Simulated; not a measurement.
C on the O site (C_O) in rutile SnO2: one set of geometries, relaxed with PBE, evaluated (PAW, plane waves to 420 eV, 500 eV under r2SCAN) with PBE, r2SCAN.

Set-up: 72-site cell; 2×2×2 shifted k-points; start: the O site; no spin–orbit coupling; finite-size errors of tenths of an eV; PBE's gap is too narrow, so levels and Fermi-level ranges are squeezed; flagged in the runs: a host whose relaxation on this sampling wasn't shown to rest, a strain field that reaches the edge of the cell.

```
quantity                                                                              PBE       r2SCAN
--------------------------------------------------------------------  -------------------  -----------
host gap (eV)                                                                        0.68            ?
ε(−1/−2) above the VBM (eV)                                                     not bound  not settled
neutral formation energy against graphite, O2 molecule in a box (eV)                 7.43            ?
```

**Question.** Given the lower rungs, what does r2SCAN give?

**Answer.** 
- host gap (eV), r2SCAN: 1.33
- neutral formation energy against graphite, O2 molecule in a box (eV), r2SCAN: 7.60

"Not bound" and "not settled" here mean that ε(−1/−2) comes out far above the conduction-band edge in this cell (about 2.5 eV above the VBM with PBE, 3.3 eV with r2SCAN), so it is no level in the gap.

The program is a quantum-chemistry and plane-wave code.
